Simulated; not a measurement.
Data:

```
CELL_PARAMETERS angstrom
      2.96630     0.00000     0.00000
     -1.48315     2.53092     0.00000
      0.00000     0.00000     2.84619
ATOMIC_POSITIONS crystal
  W  0.99955 0.99910 0.00000
  C  0.33378 0.66757 0.50000
```

No spin polarisation.

All numbers come from PBE, PAW, 420 eV (scalar-relativistic without spin-orbit coupling). k-mesh 23×23×20 (Γ-centred); smearing 0.1 eV (Fermi–Dirac).

Question: Predict the stress, band gap and space group.

Answer: 
* **Stress (xx, yy, zz, yz, xz, xy; compression positive)**: (-9.9, -3.3, -2.5, 0.0, 0.0, 0.0) GPa
* **Band gap**: zero
* **Space group**: Amm2 (No. 38)

The cells carry an imposed strain or load. Whether these cells are dynamically stable was not tested. The final runs are not spin-polarised. The cell was made from WC (space group P-6m2, No. 187) by this change: uniaxial strain ε_xx = +1.50 %.
